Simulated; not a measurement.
# Worked example: self-consistent single point of ZnGeN2 (Pna2_1, 16 atoms in the cell) in the unnamed code

Method of the run: PBEsol, default PAW files made with PBE (plane waves; the unnamed code).

This input was run:

Unnamed-code input:
```yaml
crystal:
  lattice:
    - [5.452800, 0.000000, 0.000000]
    - [0.000000, 6.435290, 0.000000]
    - [0.000000, 0.000000, 5.193320]
  atoms:
    - { symbol: Zn, position_ang: [3.180782, 5.633710, 5.189737] }
    - { symbol: Zn, position_ang: [2.272018, 0.801580, 2.593077] }
    - { symbol: Zn, position_ang: [4.998418, 2.416065, 2.593077] }
    - { symbol: Zn, position_ang: [0.454382, 4.019225, 5.189737] }
    - { symbol: Ge, position_ang: [0.418775, 0.807050, 0.001350] }
    - { symbol: Ge, position_ang: [5.034025, 5.628240, 2.598010] }
    - { symbol: Ge, position_ang: [2.307625, 4.024695, 2.598010] }
    - { symbol: Ge, position_ang: [3.145175, 2.410595, 0.001350] }
    - { symbol: N, position_ang: [3.259084, 5.531968, 2.038015] }
    - { symbol: N, position_ang: [2.193716, 0.903322, 4.634675] }
    - { symbol: N, position_ang: [4.920116, 2.314323, 4.634675] }
    - { symbol: N, position_ang: [0.532684, 4.120967, 2.038015] }
    - { symbol: N, position_ang: [3.086994, 2.510278, 1.864402] }
    - { symbol: N, position_ang: [2.365806, 3.925012, 4.461062] }
    - { symbol: N, position_ang: [5.092206, 5.727923, 4.461062] }
    - { symbol: N, position_ang: [0.360594, 0.707367, 1.864402] }
kpoints:
  mp_grid: { grid: [4, 3, 4] }
hamiltonian:
  xc: pbesol
  pseudopotentials: { kind: paw }
scf:
  occupations: { method: fixed }
output:
  forces: true
  eigenvalues: true
  stress: true
```

Output, abridged:

```
WARN basis.ecutwfc = 420 eV, the default
WARN dft: RAYON_NUM_THREADS=1 ignored (pool sized by the plan → 1); use --threads N
Pseudopotentials: kind: paw
Pseudopotential: Zn, paw, valence charge 12
Pseudopotential: Ge, paw, valence charge 14
Pseudopotential: N, paw, valence charge 5
Crystal: 16 atoms, lattice volume = 182.235 Å³
Basis set: ecut = 420 eV, 3579 PW (Γ), exchange–correlation on 80×90×72 points (8 copies of the dense FFT grid, shifted against one another)
Bands: 88, of which v1, the nominal top of the filled ones, is band 72 counted from 1 (71 counted from 0)
Symmetry: 4 space group operations
Space group: Pna21 (ITA 33), of the structure as read, at distance tolerance 5.7e-5 Å
k-points: 18 of 48 (time reversal used)
PAW frozen core: Zn, regenerated for the run's functional, and the local potential with it
PAW frozen core: Ge, regenerated for the run's functional, and the local potential with it
PAW frozen core: N, regenerated for the run's functional, and the local potential with it
Initial density: superposition of atomic densities (neutral atoms: chi_scale 0, normalization atom), corrected by the library's trained network
Initial wavefunctions: pseudopotential atomic-orbital guess
Eigensolver: davidson
Functional: x = pbesol(κ = 0.804, μ = 0.12345679012345678), c = pbesol(β = 0.046)
SCF iter   1: F=—  HF=-33170.298193 eV  |F-HF|=—  |Δ(HF+E_count)|=         —  Δρ=1.22e-2  dr2=2.57e-1  ethr=1.77e-3  ⟨swp⟩=5.0  Hψ=5435  notcnv=0  defer=245
all-band conjugate gradients solve this SCF's bands
preconditioner: auto → Resta (q_TF=auto, 2.623 Å⁻¹)
SCF iter   2: F=—  HF=-33170.220345 eV  |F-HF|=—  |Δ(HF+E_count)|=   7.78e-2  Δρ=1.76e-3  dr2=5.99e-3  ethr=1.79e-4  ⟨swp⟩=2.7  Hψ=2774  notcnv=0  defer=248
SCF iter   3: F=—  HF=-33170.219141 eV  |F-HF|=—  |Δ(HF+E_count)|=   1.20e-3  Δρ=1.11e-3  dr2=1.62e-3  ethr=4.16e-6  ⟨swp⟩=2.0  Hψ=2751  notcnv=0  defer=250
SCF iter   4: F=—  HF=-33170.219014 eV  |F-HF|=—  |Δ(HF+E_count)|=   1.28e-4  Δρ=4.81e-4  dr2=3.58e-4  ethr=1.12e-6  ⟨swp⟩=2.0  Hψ=2162  notcnv=0  defer=246
SCF iter   5: F=—  HF=-33170.218943 eV  |F-HF|=—  |Δ(HF+E_count)|=   7.02e-5  Δρ=1.20e-4  dr2=2.75e-5  ethr=2.49e-7  ⟨swp⟩=2.0  Hψ=2167  notcnv=0  defer=169
SCF iter   6: F=—  HF=-33170.218974 eV  |F-HF|=—  |Δ(HF+E_count)|=   3.04e-5  Δρ=8.49e-5  dr2=7.96e-6  ethr=1.91e-8  ⟨swp⟩=2.0  Hψ=2610  notcnv=0  defer=167
SCF iter   7: F=—  HF=-33170.218979 eV  |F-HF|=—  |Δ(HF+E_count)|=   4.90e-6  Δρ=1.40e-5  dr2=2.97e-7  ethr=5.53e-9  ⟨swp⟩=2.1  Hψ=2127  notcnv=0  defer=167
SCF iter   8: F=-33170.218979 eV  HF=-33170.218979 eV  |F-HF|=5.27e-9  |Δ(HF+E_count)|=   2.33e-7  Δρ=4.65e-6  dr2=4.24e-8  ethr=6.94e-11  ⟨swp⟩=10.7  Hψ=7613  notcnv=0
SCF 1 converged in 8 iterations: F = -33170.218979 eV  dr2 = 4.24e-8
SCF converged after 8 iterations
Free energy (F): -33170.218979 eV
Harris-Foulkes:  -33170.218979 eV  (|F-HF|=5.27e-9)
Internal energy: -33170.218979 eV  (E = F + TS)
E sigma→0 (E₀):  -33170.218979 eV
Fermi energy:    9.597583 eV
--- Per-component energies (eV) ---
  E_band       = -173.188637
  E_kinetic    = 2017.204779
  E_local      = -16690.128209  (includes V_loc(G=0)·N_el)
  E_nonlocal   = 4534.049731
  E_hartree    = 7033.987447
  E_xc         = -1317.761603
  E_vxc        = -1076.830570  (∫ρ·V_xc dr)
  E_paw        = -16080.952444  (= ΣΔE_a)
  E_vpaw       = -3025.469709  (= ΣTr[D̂ρ^β])
  E_aug_tail   = 0.000030  (compensation charges beyond the density's cutoff)
  E_ewald      = -12673.704664
  E_core_change = 7.085955  (= ΣΔE_core)
  E_smearing   = -0.000000  (= −TS)
  E_closure    = -0.000000  (closes the sum)
  Σ components = -33170.218979   (vs F -33170.218979, Δ=0.00e0)
--- Forces (eV/Å), atoms counted from 1 ---
  atom   1  Zn     0.02361124    -0.01109896     0.01542384
  atom   2  Zn    -0.02361124     0.01109896     0.01542384
  atom   3  Zn    -0.02361124    -0.01109896     0.01542384
  atom   4  Zn     0.02361124     0.01109896     0.01542384
  atom   5  Ge    -0.00084374     0.01089304    -0.00142920
  atom   6  Ge     0.00084374    -0.01089304    -0.00142920
  atom   7  Ge     0.00084374     0.01089304    -0.00142920
  atom   8  Ge    -0.00084374    -0.01089304    -0.00142920
  atom   9  N     -0.07595307     0.13913681    -0.12241314
  atom  10  N      0.07595307    -0.13913681    -0.12241314
  atom  11  N      0.07595307     0.13913681    -0.12241314
  atom  12  N     -0.07595307    -0.13913681    -0.12241314
  atom  13  N      0.08054767    -0.15763998     0.10840589
  atom  14  N     -0.08054767     0.15763998     0.10840589
  atom  15  N     -0.08054767    -0.15763998     0.10840589
  atom  16  N      0.08054767     0.15763998     0.10840589
  max |Σ_I F_I| component: 5.05e-5 eV/Å
--- Stress (GPa, compression-positive) ---
       -0.807221       0.000000       0.000000
        0.000000      -1.038995       0.000000
        0.000000       0.000000      -0.706618
  P = ⅓ Tr σ = -0.8509 GPa (-8.509 kbar)
  The stress holds the Pulay correction. Without it, at fixed plane waves, as pw.x and ABINIT print it: P = -1.3808 GPa
--- Band table (eV; the first three rows and the last of 18) ---
  k-point 0: bands = ["-14.3643", "-14.3626", "-14.3543", "-14.3435", "-14.3415", "-14.3102", "-14.3059", "-14.2729", "-14.2706", "-14.2630", "-14.2579", "-14.2566", "-14.2163", "-14.2026", "-14.2002", "-14.1874", "-14.1863", "-14.1859", "-14.1782", [...]
  k-point 1: bands = ["-14.3615", "-14.3576", "-14.3553", "-14.3438", "-14.3412", "-14.3158", "-14.3038", "-14.2761", "-14.2691", "-14.2624", "-14.2590", "-14.2583", "-14.2112", "-14.1994", "-14.1981", "-14.1906", "-14.1879", "-14.1859", "-14.1799", [...]
  k-point 2: bands = ["-14.3583", "-14.3583", "-14.3458", "-14.3458", "-14.3348", "-14.3348", "-14.2896", "-14.2896", "-14.2630", "-14.2630", "-14.2609", "-14.2609", "-14.2003", "-14.2003", "-14.1927", "-14.1927", "-14.1917", "-14.1917", "-14.1776", [...]
  k-point 17: bands = ["-14.3616", "-14.3616", "-14.3544", "-14.3544", "-14.3111", "-14.3111", "-14.3088", "-14.3088", "-14.2639", "-14.2639", "-14.2512", "-14.2512", "-14.2045", "-14.2045", "-14.1998", "-14.1998", "-14.1805", "-14.1805", [...]
```

The run converged in 8 iterations.

The starting cell comes from a database of computed structures (which also holds hypothetical and non-ambient phases and stackings), without a prior relaxation at this level. The unnamed code's pressure includes its estimate of the finite-basis (Pulay) stress. Without the estimate this run gives -1.38 GPa.
